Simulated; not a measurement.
A geometry from early in the relaxation of the (100) surface of rock-salt TiC, half the C sites of the top plane empty, c(2x2) (bottom of the slab: a bare face, its two planes held).

Host crystal: rock-salt TiC, a metal or without a clear band gap (PBE).

```
CELL_PARAMETERS angstrom
      3.06391     3.06391     0.00000
     -3.06391     3.06391     0.00000
      0.00000     0.00000    27.00000
ATOMIC_POSITIONS crystal
  C  0.00000 0.00000 0.29940
  C  0.50000 0.50000 0.29940
  Ti 0.50000 0.00000 0.29940
  Ti 0.00000 0.50000 0.29940
  C  0.50000 0.00000 0.37964
  C  0.00000 0.50000 0.37964
  Ti 0.00000 0.00000 0.37964
  Ti 0.50000 0.50000 0.37964
  C  0.00000 0.00000 0.45988
  C  0.50000 0.50000 0.45988
  Ti 0.50000 0.00000 0.45988
  Ti 0.00000 0.50000 0.45988
  C  0.50000 0.00000 0.54012
  C  0.00000 0.50000 0.54012
  Ti 0.00000 0.00000 0.54012
  Ti 0.50000 0.50000 0.54012
  C  0.00000 0.00000 0.62036
  C  0.50000 0.50000 0.62036
  Ti 0.50000 0.00000 0.62036
  Ti 0.00000 0.50000 0.62036
  C  0.00000 0.50000 0.70060
  Ti 0.00000 0.00000 0.70060
  Ti 0.50000 0.50000 0.70060
```

Slab: 23 atoms, 10.8 Å thick at the start; k 9x9x1, smearing 0.1 eV, dipole-corrected; one frame; start symmetry kept, larger cells not searched; no spin, no spin-orbit, no U.

Question: Which of the free atoms feel forces over three tenths of the largest in PBE, and what are they? Held atoms (counted from 1): 1, 2, 3, 4, 5, 6, 7, 8.

Answer: 

| atom | Fx (eV/Å) | Fy | Fz |
|---|---|---|---|
| C21 | 0.00 | 0.00 | 1.64 |
| Ti19 | 0.00 | 0.00 | -1.45 |
| Ti22 | 0.00 | 0.00 | -1.37 |
| Ti23 | 0.00 | 0.00 | -1.37 |
| C17 | 0.00 | 0.00 | 1.16 |
| C18 | 0.00 | 0.00 | 1.16 |
| C13 | 0.00 | 0.00 | 0.54 |
